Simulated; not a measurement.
Lattice parameter c of perovskite-rhombo BaTiO₃ (model structure) at several levels of theory

No measured value is used here.

```json
[
 {"level (code)": "LDA", "value (Å)": "6.841"},
 {"level (code)": "PBEsol", "value (Å)": "[?]"},
 {"level (code)": "r²SCAN", "value (Å)": "6.997"}
]
```

Some entries are withheld; supply them.


- PBEsol, value (Å): 6.926

The program's density-functional and Hartree–Fock values are scalar-relativistic unless marked +SOC, with PAW data made under PBE.

A model structure was made by putting elements into a prototype or built by hand; it is no filed structure, need not be a known phase, and can be a saddle point held by its symmetry.
